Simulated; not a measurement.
Ca: response to strain

The reference is Ca in the fcc (Cu type) structure (space group Fm-3m, No. 225; a = 5.5265 Å; relaxed with 0.1 eV smearing). Axes: x, y, z lie along the cube axes.

Strains are applied to the cell and any free atomic positions relax; under biaxial strain the out-of-plane vector relaxes too.

Calculations: PBE, no spin-orbit coupling.

Candidates:
(a) biaxial strain −1.67 %, plane normal [111], relaxed out of plane
(b) biaxial strain −2.08 %, plane normal [111], relaxed out of plane
(c) biaxial strain +2.08 %, plane normal [111], relaxed out of plane

Notes on the quantities. energy relative to the base: free energy F.

### Question
Order them by energy relative to the base, lowest first.

### Answer
(a) biaxial strain −1.67 %, plane normal [111], relaxed out of plane (+3.3 meV/atom), (c) biaxial strain +2.08 %, plane normal [111], relaxed out of plane (+4.6 meV/atom), (b) biaxial strain −2.08 %, plane normal [111], relaxed out of plane (+5.2 meV/atom)

Stability against distortions was not tested.
